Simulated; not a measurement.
Base system: FeTeAs (space group P2_1/c, No. 14; non-magnetic; a cell from a computed database, its experimental status unchecked).

FeTeAs has the monoclinic space group P2₁/c (No. 14), Pearson symbol mP12. Conventional cell: a = 6.1418 Å, b = 6.0358 Å, c = 6.1850 Å, α = γ = 90.00°, β = 114.59°. Fe on 4e is surrounded by 3 As at 2.305–2.318 Å and 3 Te at 2.527–2.554 Å (octahedral). Te on 4e is coordinated by 3 Fe at 2.527–2.554 Å and 1 As at 2.719 Å. As on 4e is coordinated by 3 Fe at 2.305–2.318 Å and 1 Te at 2.719 Å. (Neighbours: up to the widest gap in distance over summed covalent radii, below 1.35, at either atom; cation-cation and far metal-metal contacts left out.)

The values are results of PBEsol (PAW, without spin-orbit coupling), earlier PAW set, not measurements.

Base values:

Smallest direct gap: 0.78 eV
Band gap: 0.63 eV

One thing is altered: cell and atoms relaxed at a pressure of 4.5 GPa.

Problem. What does the calculation give for the smallest direct gap after the change?

Solution. The smallest direct gap goes up by 0.055 eV (0.78 eV → 0.84 eV).

Problem. What does the calculation give for the band gap after the change?

Solution. The band gap grows by 0.07 eV (0.63 eV → 0.70 eV).

Spin-orbit coupling, missing from the scalar runs, can matter with Te. Load acts through the strain it causes; cell and atoms are relaxed under it. No phonon test of stability was made. Seeded moments were not kept for the base. The final runs are not spin-polarised.
